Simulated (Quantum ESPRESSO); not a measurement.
Worked example: relaxation of the atoms of Cd₃P₂ (a cubic Pn-3m cell of 10 atoms, not the tetragonal phase found at ambient conditions; P1 once the atoms are displaced) in Quantum ESPRESSO.

Computed with PBEsol, GBRV 1.5 ultrasoft (PBESOL) pseudopotentials (plane waves; Quantum ESPRESSO).

Input:

```fortran
&control
   calculation = 'relax'
   prefix = 'Cd3P2'
   outdir = './tmp/'
   pseudo_dir = './'
   verbosity = 'high'
   forc_conv_thr = 3.9e-03
/
&system
   ibrav = 0
   nat = 10
   ntyp = 2
   ecutwfc = 40
   ecutrho = 200
   occupations = 'smearing'
   smearing = 'methfessel-paxton'
   degauss = 0.0073499
/
&electrons
   conv_thr = 1.0d-10
/
&ions
/
ATOMIC_SPECIES
Cd   112.4140  cd_pbesol_v1.uspp.F.UPF
P     30.9738  p_pbesol_v1.5.uspp.F.UPF
CELL_PARAMETERS angstrom
   6.266170000     0.000000000     0.000000000
   0.000000000     6.266170000     0.000000000
   0.000000000     0.000000000     6.266170000
ATOMIC_POSITIONS crystal
Cd    0.501280000    0.006215000    0.502418000
Cd    0.501456000    0.000131000    0.000510000
Cd    0.499895000    0.505510000    0.002363000
Cd    0.001421000    0.496023000   -0.004958000
Cd   -0.001682000    0.501404000    0.493914000
Cd   -0.002172000   -0.001881000    0.495663000
P     0.251878000    0.743067000    0.751423000
P     0.748121000    0.749765000    0.251708000
P     0.748395000    0.247361000    0.753116000
P     0.251408000    0.252404000    0.253842000
K_POINTS automatic
3 3 3  0 0 0
```

Output, abridged:

```
     Self-consistent Calculation

     iteration #  1     ecut=    40.00 Ry     beta= 0.70

---- Real-time Memory Report at c_bands before calling an iterative solver
           295 MiB given to the printing process from OS
           157 MiB allocation reported by mallinfo(arena+hblkhd)
------------------

     negative rho (up, down):  1.139E-01 0.000E+00

     total energy              =    -748.13114169 Ry
     estimated scf accuracy    <       1.09853310 Ry

     iteration #  2     ecut=    40.00 Ry     beta= 0.70

---- Real-time Memory Report at c_bands before calling an iterative solver
   [... lines left out ...]
           434 MiB given to the printing process from OS
           201 MiB allocation reported by mallinfo(arena+hblkhd)
------------------

     negative rho (up, down):  1.206E-01 0.000E+00

     total energy              =    -748.69420188 Ry
     estimated scf accuracy    <          2.5E-10 Ry

     iteration # 14     ecut=    40.00 Ry     beta= 0.70

---- Real-time Memory Report at c_bands before calling an iterative solver
           434 MiB given to the printing process from OS
           201 MiB allocation reported by mallinfo(arena+hblkhd)
------------------

     negative rho (up, down):  1.206E-01 0.000E+00
     End of self-consistent calculation

     the Fermi energy is     7.1517 ev

!    total energy              =    -748.69420188 Ry
     estimated scf accuracy    <          7.7E-12 Ry
     smearing contrib. (-TS)   =       0.00046902 Ry
     internal energy E=F+TS    =    -748.69467090 Ry

     convergence has been achieved in  14 iterations

     negative rho (up, down):  1.206E-01 0.000E+00

     Forces acting on atoms (cartesian axes, Ry/au):

     atom    1 type  1   force =    -0.00365960   -0.00252895   -0.00081399
     atom    2 type  1   force =    -0.00295635    0.00165713    0.00010798
     atom    3 type  1   force =     0.00116689   -0.00549692   -0.00075270
     atom    4 type  1   force =    -0.00143690    0.00102234    0.00167610
     atom    5 type  1   force =    -0.00017456   -0.00197800    0.00431477
   [... lines left out ...]
     Total force =     0.014295     Total SCF correction =     0.000009
     the Fermi energy is     7.1505 ev
!    total energy              =    -748.69527099 Ry
     Total force =     0.004761     Total SCF correction =     0.000004
     bfgs converged in   7 scf cycles and   6 bfgs steps
     Final energy             =    -748.6952709932 Ry
   [... lines left out ...]
Cd               0.0010104305       -0.0003328745        0.4983632615
P                0.2504350640        0.7483960203        0.7485197279
P                0.7487102174        0.7500344968        0.2518975299
P                0.7518973939        0.2487559577        0.7510858240
P                0.2515737259        0.2506316383        0.2511736818
End final coordinates

   JOB DONE.
```

The run converged.  The full log also holds: “WARNING: bfgs curvature condition failed, Theta= 0.900”.

Summary of the result:
* **Free energy E − TS**: -10186.5181 eV
* **Top of the valence band (on the code's own zero)**: 6.98 eV
* **Gap on the k-point mesh**: 0.31 eV
* **Largest force (vector length)**: 0.070 eV/Å
* **Relaxation steps**: 6

The starting cell comes from a database of computed structures (which also holds hypothetical and non-ambient phases and stackings), without a prior relaxation at this level. For this run, on top of that: atoms moved at random.

Cost on one core of a shared machine: roughly 20 min.
